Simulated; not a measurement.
Response to strain in BeSe

Start from BeSe in the zinc blende structure (space group F-43m, No. 216; a = 5.129 Å). Axes: x, y, z lie along the cube axes.

Strains are applied to the cell and any free atomic positions relax; under biaxial strain the out-of-plane vector relaxes too.

Computed with DFT with PBEsol, PAW potentials and a 420 eV plane-wave cutoff, scalar-relativistic without spin-orbit coupling.

Candidates:
(a) biaxial strain +2.50 %, plane normal [001], relaxed out of plane
(b) biaxial strain −1.50 %, plane normal [001], relaxed out of plane
(c) biaxial strain +2.00 %, plane normal [001], relaxed out of plane
(d) biaxial strain +1.50 %, plane normal [001], relaxed out of plane
(e) biaxial strain −2.00 %, plane normal [001], relaxed out of plane

Order them by out-of-plane strain, highest first.

(e) biaxial strain −2.00 %, plane normal [001], relaxed out of plane (+1.60 %), (b) biaxial strain −1.50 %, plane normal [001], relaxed out of plane (+1.20 %), (d) biaxial strain +1.50 %, plane normal [001], relaxed out of plane (-1.25 %), (c) biaxial strain +2.00 %, plane normal [001], relaxed out of plane (-1.67 %), (a) biaxial strain +2.50 %, plane normal [001], relaxed out of plane (-2.10 %)

Whether these cells are dynamically stable was not tested.
